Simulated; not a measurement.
A junction of GaP and GaAs (zinc blende or diamond type) with the (001) plane, the lattice of GaP, an extra in-plane strain of +1 %, plain interfaces has a valence offset of +0.48 eV and a conduction offset of -0.54 eV (GaAs less GaP; cell of 6/6 layers).

Plane-wave PAW runs of the program at 420 eV without spin–orbit coupling: superlattices relaxed at PBE give the line-up of the potential, and HSE06 the edges of the strained bulks, on coarser meshes and at the points of PBE's edges. Conduction edges are the lowest valleys, and lattices are PBE's, which mostly lie over measured ones. Materials are held in the type named, stable or not, and perovskites are cubic and untilted by symmetry.

The pair is picked from cases where an offset moves by 0.05 eV or more; larger jumps than 0.2 eV per 1 % of strain, or 0.6 eV, are left out as doubtful line-ups.

Question: How do they change on going to an extra in-plane strain of 0 %, all else kept?

Answer: The valence offset moves by +0.12 eV to +0.60 eV, and the conduction offset stays within 0.05 eV, at -0.51 eV.
